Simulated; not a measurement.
Short convergence ladders for the (100) slab of ZrN (cut from a parent of space group no. 225; 8 atoms in the cell)

```xyz
8
Lattice="3.2288 0.0000 0.0000 -3.2288 3.2288 0.0000 0.0000 0.0000 20.8494" Properties=species:S:1:pos:R:3 pbc="T T T"
N      0.0000     0.0000     7.0000
N     -1.6144     1.6144     9.2831
N      0.0000     0.0000    11.5662
N     -1.6144     1.6144    13.8494
Zr     0.0000     0.0000     9.2831
Zr    -1.6144     1.6144     7.0000
Zr     0.0000     0.0000    13.8494
Zr    -1.6144     1.6144    11.5662
```

Base method: PBE (plane waves, PAW).

Base settings: basis.ecutwfc = 420 eV; kpoints.mp_grid.grid = 13 13 1; hamiltonian.xc = pbe; hamiltonian.pseudopotentials = {kind: paw} (the program's default PAW files); scf.occupations.method = gaussian; scf.occupations.width = 0.1 eV.

The count of work is k-points × plane waves × bands × iterations; it is no time. Core times come from one kind of shared machine, to one figure; runs under 30 s give none.

**The vacuum**

The mesh stays at the base's, so the ladder's end is converged at best in this setting alone.

Only quantities that move along the ladder and can be compared are tabulated.

| vacuum between outermost atoms (Å) | free energy less the last step's (meV/atom) | largest difference of a force vector from the last step's (eV/Å) | count of work / last |
|---|---|---|---|
| 3.0 | -98.49 | 1.383 | 0.24 |
| 4.0 | -28.82 | 1.022 | 0.29 |
| 5.0 | -19.12 | 0.735 | 0.25 |
| 6.0 | -11.61 | 0.421 | 0.31 |
| 7.0 | -6.63 | 0.216 | 0.33 |
| 8.0 | -3.53 | 0.117 | 0.36 |
| 10.0 | -0.88 | 0.024 | 0.45 |
| 12.0 | -0.19 | 0.004 | 0.51 |
| 14.0 | -0.05 | 0.000 | 0.57 |
| 17.0 | 0.00 | 0.000 | 0.65 |
| 20.0 | 0.00 | 0.000 | 0.73 |
| 25.0 | 0.00 | 0.000 | 0.87 |
| 30.0 | 0.00 | 0.000 | 1.0 |

Smallest vacuum between outermost atoms (Å) that holds the forces within 0.01 eV/Å of the last step, with all finer ones: 12.0; the step before is off by 0.024 eV/Å.

Smallest vacuum between outermost atoms (Å) that holds the free energy within 0.5 meV/atom of the last step, with all finer ones: 12.0; the step before is off by 0.88 meV/atom.

**The plane-wave cutoff**

The mesh stays at the base's, so the ladder's end is converged at best in this setting alone.

Only quantities that move along the ladder and can be compared are tabulated.

| basis.ecutwfc | free energy less the last step's (meV/atom) | largest difference of a force vector from the last step's (eV/Å) | count of work / last |
|---|---|---|---|
| 210 eV | 1718.78 | 0.361 | 0.14 |
| 250 eV | 648.92 | 0.061 | 0.16 |
| 295 eV | 176.69 | 0.068 | 0.21 |
| 355 eV | 26.66 | 0.007 | 0.26 |
| 420 eV | 2.63 | 0.000 | 0.36 |
| 505 eV | 0.32 | 0.000 | 0.47 |
| 630 eV | 0.11 | 0.000 | 0.65 |
| 840 eV | 0.00 | 0.000 | 1.0 |

Coarsest basis.ecutwfc that holds the forces within 0.01 eV/Å of the last step, with all finer ones: 355 eV, at 0.26 of the last step's count of work; the step before is off by 0.068 eV/Å.

Coarsest basis.ecutwfc that holds the free energy within 5 meV/atom of the last step, with all finer ones: 420 eV, at 0.36 of the last step's count of work; the step before is off by 27 meV/atom.

**The depth of the slab**

On a (100) slab of ZrN (cut from a parent of space group no. 225; 4 atoms in the cell), and deeper slabs.

Surface energy = (E_slab − N e_bulk)/2A, with e_bulk from the bulk crystal on its finest mesh (413 k-points); errors per atom of slab and bulk, whose meshes differ, grow with N. The bulk cell stands at 4.8 GPa at this level, so the slab is strained in the plane.

The mesh stays at the base's, so the ladder's end is converged at best in this setting alone.

Only quantities that move along the ladder and can be compared are tabulated.

| atoms | unrelaxed surface energy (J/m²) | count of work / last | core time / last (rough) |
|---|---|---|---|
| 4 | 1.447 | 0.054 | – |
| 8 | 1.573 | 0.18 | – |
| 12 | 1.589 | 0.32 | – |
| 16 | 1.569 | 0.51 | 0.3 |
| 20 | 1.568 | 0.73 | 0.7 |
| 24 | 1.576 | 1.0 | 1 |

Smallest size that holds the unrelaxed surface energy within 0.1 J/m² of the last step, with all finer ones: 8, at 0.18 of the last step's count of work; the step before is off by 0.13 J/m².

On the base run: the starting cell has typed, rounded lattice constants, without a prior relaxation at this level. The slab is cut from that crystal, and its faces are unrelaxed. Its lattice was rescaled by up to half a per cent. Spin polarisation is off, though cut faces can carry moments; the slab shows no gap. In the base run, forces exceed 1 eV/Å.

Keys are those of the program.
